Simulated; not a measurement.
## A constructed model of the (110) surface of bcc W, a cell of two sites (a+b, b-a) layer of Y, one a cell, on the site that continues the host's stacking (bottom of the slab: a bare face, its two planes held)

Method: PBE (plane waves to 420 eV, PAW).

Slab: 13 atoms, 14.5 Å thick at the start with caps and adatoms; k 12x8x1, smearing 0.1 eV, dipole-corrected; 4 atoms held, the rest relaxed; start symmetry kept, larger cells not searched; no spin, no spin-orbit, no U. It is one candidate, not shown to be the stable structure of the face.

| Quantity | Result |
|---|---|
| work function of the top face | 2.95 eV |
| energy released by relaxation from the constructed start, in which Y sat 0.91 Å too high (it depends on that start and is no property of the surface) | 1.09 eV |
| cost | about 24 core-minutes (a rough figure) |
